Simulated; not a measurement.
**W, response to strain**

The reference is W in the bcc (W type) structure (space group Im-3m, No. 229; a = 3.154 Å; relaxed with 0.1 eV smearing). Axes: x, y, z lie along the cube axes.

Strains are applied to the cell and any free atomic positions relax; under biaxial strain the out-of-plane vector relaxes too.

Method: PBEsol (plane waves to 420 eV, PAW, no SOC).

Candidates:
(a) biaxial strain −3.00 %, plane normal [001], relaxed out of plane
(b) biaxial strain −1.50 %, plane normal [001], relaxed out of plane
(c) biaxial strain +2.50 %, plane normal [001], relaxed out of plane
(d) biaxial strain −1.00 %, plane normal [001], relaxed out of plane

Notes on the quantities. in-plane stress: mean in-plane stress (compression positive).

Task: Order them by in-plane stress, highest first.

Result: (a) biaxial strain −3.00 %, plane normal [001], relaxed out of plane (+18.9 GPa), (b) biaxial strain −1.50 %, plane normal [001], relaxed out of plane (+9.2 GPa), (d) biaxial strain −1.00 %, plane normal [001], relaxed out of plane (+6.1 GPa), (c) biaxial strain +2.50 %, plane normal [001], relaxed out of plane (-13.6 GPa)

No phonon test of stability was made. All final runs are without spin polarisation.

The program is a code for electronic structure.
